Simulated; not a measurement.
Start of a relaxation of bcc Nb (0 0 1) on zinc-blende CdTe (0 0 1) (film strained to the substrate, started from cuts of the bulks and a machine-learned relaxation; slabs Cd4Te4 and Nb12, which can lie off the formulas), prepared with a machine-learned potential:

```
CELL_PARAMETERS angstrom
      4.68105     0.00000    -0.02530
      0.00000     4.68105     0.05292
     -2.46922     1.86975    22.13817
ATOMIC_POSITIONS crystal
  Cd 0.10145 0.90324 0.24698
  Cd 0.75997 0.47516 0.05547
  Cd 0.93892 0.71651 0.50869
  Cd 0.68662 0.34035 0.39870
  Te 0.94057 0.43272 0.18191
  Te 0.25643 0.98283 0.04623
  Te 0.42389 0.22015 0.51484
  Te 0.61639 0.87100 0.33036
  Nb 0.01975 0.64773 0.66644
  Nb 0.51718 0.14857 0.66830
  Nb 0.97218 0.18007 0.59430
  Nb 0.48019 0.68344 0.59426
  Nb 0.11683 0.57981 0.81888
  Nb 0.61558 0.07999 0.81914
  Nb 0.06552 0.11305 0.74296
  Nb 0.56648 0.61401 0.74308
  Nb 0.20973 0.51604 0.96789
  Nb 0.70963 0.01500 0.96802
  Nb 0.16463 0.04776 0.89441
  Nb 0.66610 0.54718 0.89524
```

Method: PBE (plane waves to 420 eV, PAW). Spin–orbit coupling is left out; the runs are not spin-polarised. Its k-point mesh 7×7×1, Fermi–Dirac width 0.05 eV.

Held fixed: cell quantities a, b, gamma; free forces relaxed under 0.04 eV/Å.

### Question
What does it relax into, and how much energy is released?

### Answer
The energy falls by 0.790 eV, and the end has space group P1.

```
CELL_PARAMETERS angstrom
      4.67199    -0.00328    -0.29211
     -0.00748     4.67834    -0.16758
     -3.72464     0.82364    22.68319
ATOMIC_POSITIONS crystal
  Cd 0.04278 0.05803 0.23434
  Cd 0.92293 0.55644 0.05617
  Cd 0.80035 0.55438 0.50933
  Cd 0.66668 0.55672 0.38685
  Te 0.81791 0.55798 0.16996
  Te 0.38648 0.05651 0.03891
  Te 0.32538 0.05487 0.53098
  Te 0.60913 0.05689 0.31193
  Nb 0.98258 0.55456 0.67434
  Nb 0.48367 0.05469 0.67532
  Nb 0.90761 0.05388 0.60596
  Nb 0.40641 0.55449 0.60591
  Nb 0.14790 0.55525 0.82389
  Nb 0.64593 0.05523 0.82336
  Nb 0.06173 0.05484 0.74621
  Nb 0.56106 0.55493 0.74570
  Nb 0.30697 0.55667 0.96380
  Nb 0.80096 0.05648 0.96383
  Nb 0.22463 0.05589 0.89437
  Nb 0.72694 0.55588 0.89494
```
